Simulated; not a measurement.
## Exchange hop of In-vacancy pair in fcc Cu, neutral cell

System: In-vacancy pair (In on one host Cu site, one Cu site vacant) in fcc Cu (neutral cell). Method: PBE, PAW (plane waves to 420 eV).

Settings: 32 host sites, the relaxed PBE lattice, a 2×2×2 k-point mesh shifted by half a step, smearing 0.10 eV, spin-restricted, no image-charge correction. Static, classical nuclei. Forms of the defect that were not tried may lie lower.

Barriers: single points on a 4×4×4 k-point mesh shifted by half a step at the bands' geometries (they differ from the bands' own by up to 0.11 eV, and are uncertain by about as much).

| Route | Start site over the lowest site run (eV) | Hop (Å) | Forward barrier (eV) | Backward barrier (eV) | Neighbours at the start | Neighbours at the saddle | Saddle order | Forward, on the band's own sampling (eV) |
|---|---|---|---|---|---|---|---|---|
| the In atom itself jumps into the vacancy (In-vacancy distance between ideal sites 2.57 Å throughout) | 0.00 | 2.07 | 0.37 | 0.37 | 4 Cu at 2.58, 2 Cu at 2.64, 4 Cu at 2.72, Cu at 2.82 Å | 4 Cu at 2.50, 4 Cu at 2.84 Å | not checked, on a symmetry element | 0.26 |

Paths come from nudged elastic bands with a climbing image.  A band can be held on a symmetry element, so unchecked saddle points there may be too high.
